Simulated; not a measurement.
Band structure of a sheet of CdI2 (3 atoms in the cell).

```
CELL_PARAMETERS angstrom
      4.24000     0.00000     0.00000
     -2.12000     3.67195     0.00000
      0.00000     0.00000    17.44736
ATOMIC_POSITIONS crystal
  Cd 0.00030 0.98927 0.50256
  I  0.33322 0.66715 0.59224
  I  0.66648 0.34358 0.40520
```

Method: PBE (plane waves, PAW).

Settings: basis.ecutwfc = 30.9 Ry; kpoints.mp_grid.grid = 6 6 1; hamiltonian.xc = pbe; hamiltonian.pseudopotentials = {kind: paw} (the program's default PAW files); scf.occupations.method = fermi_dirac; scf.occupations.width = 0.0073 Ry; kpoints.band_path.path = [[0.0, 0.0, 0.0], [0.5, 0.0, 0.0], [0.33333333, 0.33333333, 0.0], [0.0, 0.0, 0.0]]; kpoints.band_path.npoints = 8.

The starting cell was generated: these elements placed on a structure prototype, without a prior relaxation; it need not be a known phase or ordering of this composition. Its atoms were displaced at random. Spin-orbit coupling is off.

**Question.** Predict the gap along the standard path and the places of the band edges.

**Answer.** The gap along the path is 2.60 eV, from Γ to M; the smallest direct gap on it is 2.79 eV.

Levels in eV from the top of the valence band on the path, bands 24 to 31:
```tsv
point	24	25	26	27	28	29	30	31
Γ	-0.48	-0.47	-0.03	0.00	3.01	4.45	5.80	5.98
M	-1.60	-1.53	-0.42	-0.19	2.60	5.15	6.35	6.49
K	-2.42	-2.08	-0.60	-0.50	3.39	6.31	6.48	7.65
```

Keys are those of the program.
